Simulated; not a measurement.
# GaSe (P-6m2, No. 187)

Method: r²SCAN (plane waves, PAW).

Run with plane-wave cutoff 500 eV, 12×12×4 k mesh (along the axes of the cell as run), Fermi–Dirac smearing 0.05 eV, scalar-relativistic PAW data made under PBE.

Cell (relaxed at this level):

```
CELL_PARAMETERS angstrom
      3.77267     0.00000     0.00000
     -1.88634     3.26723     0.00000
      0.00000     0.00000    16.66277
ATOMIC_POSITIONS crystal
  Ga 0.00000 0.00000 0.07319
  Ga 0.00000 0.00000 0.92681
  Ga 0.66667 0.33333 0.42682
  Ga 0.66667 0.33333 0.57318
  Se 0.66667 0.33333 0.85764
  Se 0.66667 0.33333 0.14236
  Se 0.33333 0.66667 0.64236
  Se 0.33333 0.66667 0.35764
```

band gap: 1.58 eV (on the SCF k mesh)

Note: the volume lies 6 % above that of the published cell; the cell has widely spaced layers and the level no dispersion term, so their spacing and the moduli can rest on weak binding.

Spin–orbit coupling is not included.

Computed values are for the static lattice.

It cost around 13 core-minutes (rough) of CPU time.

The program is a first-principles code.
